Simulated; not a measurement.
Base system: a 16-atom supercell of ZnS in the wurtzite structure (space group P6_3mc, No. 186) at its relaxed geometry.

```xyz
16
Lattice="7.6902 0.0000 0.0000 -3.8451 6.6599 0.0000 3.8451 6.6599 6.3057" Properties=species:S:1:pos:R:3 pbc="T T T"
Zn     5.7677     7.7699     6.3047
Zn     3.8451    11.0999     6.3047
Zn     9.6128     7.7699     6.3047
Zn     7.6902    11.0999     6.3047
Zn     3.8451     8.8799     3.1519
Zn     5.7677     5.5499     3.1519
Zn     0.0000     8.8799     3.1519
Zn     1.9226     5.5499     3.1519
S      5.7677     7.7699     3.9432
S      7.6902     4.4399     3.9432
S      1.9226     7.7699     3.9432
S      3.8451     4.4399     3.9432
S      0.0000     2.2200     0.7904
S     -1.9226     5.5499     0.7904
S      3.8451     2.2200     0.7904
S      1.9226     5.5499     0.7904
```

The values are results of PBE (PAW, scalar-relativistic without spin-orbit coupling), not measurements.

Before the change:

The pressure is 0.0 GPa and the mean distance from the defect site to its nearest host atoms comes out as 2.36 Å.

Perturbation: one S atom is removed, atoms relaxed at fixed cell, starting from a slightly rattled geometry.

Q: How does this affect the pressure and mean distance from the defect site to its nearest host atoms?

A: The pressure goes from zero to -2.2 GPa; the mean distance from the defect site to its nearest host atoms shrinks by 0.13 Å, from 2.36 Å to 2.23 Å.

The relaxation is lopsided: one Zn moves far into the vacancy, to 2.65 Å from another Zn, so the mean distance does not describe each neighbour. In so small a cell the defect repeats every few ångströms: this is an ordered compound, not a dilute defect. The small starting moment died away, as expected for a neutral S vacancy, whose two leftover electrons pair up. The defect cell is spin-polarised and ends with 0.0 μB.
